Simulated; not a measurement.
Functionals compared on NH3 on the 1x1 (110) surface of bcc Ta, one in a 2x2 cell, started at the site 'bridge Ta-Ta (span 2.9 Å)', in the program (plane waves, PAW). The structure was relaxed with PBE; the other rows are single points on it, each with its references at the same level. Cutoff 420 eV (500 eV for r2SCAN).

Model: 20-atom slab, 6.8 Å thick at the start under the adsorbate (thin: gaps and levels are the slab's own), 5x5x1 mesh, Fermi-Dirac 0.1 eV, dipole correction, 8 atoms held, the rest relaxed; no symmetry held; no spin, no spin-orbit, no U, no dispersion correction. At the end it is bonded to Ta. In PBE it is, or lies within 0.03 eV of, the lowest of the starts that converged. These notes are the PBE run's. Adsorption energies are against NH3(g). A negative adsorption energy means that the adsorbate is more stable on the surface than in its reference.

```json
[
 {"functional": "PBE", "adsorption energy (eV)": "-0.77", "work function of the top face (eV)": "2.63", "change of the work function (eV)": "-2.14", "rough cost of the single point": "–"},
 {"functional": "RPBE", "adsorption energy (eV)": "-0.55", "work function of the top face (eV)": "2.55", "change of the work function (eV)": "-2.10", "rough cost of the single point": "roughly 2.5 core-minutes"},
 {"functional": "r2SCAN", "adsorption energy (eV)": "(withheld)", "work function of the top face (eV)": "(withheld)", "change of the work function (eV)": "(withheld)", "rough cost of the single point": "roughly 5 core-minutes"}
]
```

**Question.** What belongs in the gaps?

**Answer.** 
- r2SCAN, adsorption energy (eV): -0.90
- r2SCAN, work function of the top face (eV): 2.58
- r2SCAN, change of the work function (eV): -2.30

The program is a quantum-chemistry and plane-wave code.
